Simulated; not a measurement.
**Cs$_{2}$O (space group R-3m, No. 166)**

```
Cs2O
1.0
    2.05518     1.18656     6.92217
   -2.05518     1.18656     6.92217
    0.00000    -2.37312     6.92217
Cs O
2 1
Cartesian
  0.00000   0.00000   5.41424
  0.00000   0.00000  15.35227
  0.00000   0.00000   0.00000
```

The values are results of PBEsol, scalar-relativistic without spin-orbit coupling, earlier PAW set, not measurements. k-mesh 9×9×9 (Γ-centred); smearing 0.05 eV (Fermi–Dirac).

The volume per atom is 33.76 Å³ and the density is 4.62 g/cm³. The band gap is 0.93 eV, indirect, L → Γ. The electron mass comes out as 0.41 mₑ along c, 0.34 mₑ across and the total energy is -3911.115 eV/atom (σ→0; compares only within this code and set-up).

Effective masses come from finite differences of ±0.01 Å⁻¹. No phonon test of stability was made.
